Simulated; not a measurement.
Al (fcc), Σ5 (310) [001] symmetric tilt. One Ga atom replaces one Al atom in a bicrystal of 28 atoms (one solute to 26 Å² of one boundary, a high coverage); atoms relaxed, cell held. Energies count from the site farthest from both boundaries, which lies only 4.3 Å away; negative means that the solute is drawn to the site. The cell is neutral. k-points: Γ-centred 5×8×2 mesh; occupations: Fermi-Dirac, 0.10 eV; spin polarisation not allowed. Scalar-relativistic, no spin-orbit coupling.

Sites tried, by distance from the nearest boundary plane (Å): 0.00, 0.00, 1.30, 1.79.

Does Ga segregate by the program with PBE, and with what energy at each site?

0.00 Å: -0.17 eV; 0.00 Å: -0.14 eV; 1.30 Å: -0.17 eV; 1.79 Å: -0.13 eV. The most favoured site tried binds it by 0.17 eV.
